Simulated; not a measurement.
The reference is CdTe in the zinc blende structure (space group F-43m, No. 216; a = 6.618 Å). Axes: x, y, z lie along the cube axes.

Structures relaxed with PBE, no spin-orbit coupling.

Base:

Simulated powder pattern, Cu Kα1, λ = 1.54056 Å (kinematic, ideal powder, no thermal factors, no anomalous dispersion; the 8 strongest lines at most, above 2 %, up to 2θ = 90°):

```json
[
 {"2θ (°)": "23.26", "I/Imax (%)": "100", "hkl": "(111)"},
 {"2θ (°)": "38.44", "I/Imax (%)": "80", "hkl": "(220)"},
 {"2θ (°)": "45.41", "I/Imax (%)": "49", "hkl": "(311)"},
 {"2θ (°)": "55.49", "I/Imax (%)": "13", "hkl": "(400)"},
 {"2θ (°)": "60.97", "I/Imax (%)": "20", "hkl": "(331)"},
 {"2θ (°)": "69.53", "I/Imax (%)": "27", "hkl": "(422)"},
 {"2θ (°)": "74.43", "I/Imax (%)": "15", "hkl": "(333)"},
 {"2θ (°)": "87.04", "I/Imax (%)": "15", "hkl": "(531)"}
]
```

The change: biaxial strain +2.50 %, plane normal [111], relaxed out of plane (Cartesian); in-plane vectors clamped, the third vector and the atoms free.

After the change:

Simulated powder pattern, Cu Kα1, λ = 1.54056 Å (kinematic, ideal powder, no thermal factors, no anomalous dispersion; the 8 strongest lines at most, above 2 %, up to 2θ = 90°):

```csv
2θ (°),I/Imax (%),hkl
22.80,100,(111)
23.70,34,(1 -1 1)
37.47,56,(220)
38.62,51,(202)
44.31,17,(131)
44.82,37,(311)
54.90,18,(400)
68.36,18,(422)
```

The indices refer to the base's conventional cell; one index is shown for lines that coincide. The space group is now R3m (No. 160).

No phonon test of stability was made.
